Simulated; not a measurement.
Start of a relaxation of Ag-slab on TiB2(0001), Ti-ended-slab (a run towards one local minimum of the spacing) (facing atoms over hollows or bridges; layers strained to one cell):

```xyz
11
Lattice="2.9882 0.0000 0.0000 -1.4941 2.5879 0.0000 0.0000 0.0000 33.7190" Properties=species:S:1:pos:R:3 pbc="T T T"
Ti     0.0000     0.0000     9.0000
Ti     0.0000     0.0000    12.2100
Ti     0.0000     0.0000    15.4200
B      0.0000     1.7252    10.6050
B      1.4941     0.8626    10.6050
B      0.0000     1.7252    13.8150
B      1.4941     0.8626    13.8150
Ag     1.4941     0.8626    17.6700
Ag     0.0000     0.0000    20.0198
Ag     0.0000     1.7252    22.3696
Ag     1.4941     0.8626    24.7194
```

Computed with PBE+D3(BJ) (plane waves to 420 eV, PAW). No spin–orbit coupling; the runs are not spin-polarised. Its k-point mesh 18×18×1, Fermi–Dirac width 0.05 eV. A dipole correction is on.

Held fixed: the whole cell; x and y of atoms 10, 11 are held; free forces relaxed under 0.012 eV/Å.

What does it relax into, and how much energy is released?

The energy falls by 0.067 eV, and the end has space group P3m1, which the start had and the run cannot lower; the largest move of an atom within the cell is 0.180 Å (Ag11).

```xyz
11
Lattice="2.9882 0.0000 0.0000 -1.4941 2.5879 0.0000 0.0000 0.0000 33.7190" Properties=species:S:1:pos:R:3 pbc="T T T"
Ti     0.0000     0.0000     9.1093
Ti     0.0000     0.0000    12.2614
Ti     0.0000     0.0000    15.4041
B      0.0000     1.7252    10.6504
B      1.4941     0.8626    10.6480
B      0.0000     1.7252    13.8726
B      1.4941     0.8626    13.8645
Ag     1.4941     0.8626    17.6637
Ag     0.0000     0.0000    19.9802
Ag     0.0000     1.7252    22.2550
Ag     1.4941     0.8626    24.5397
```
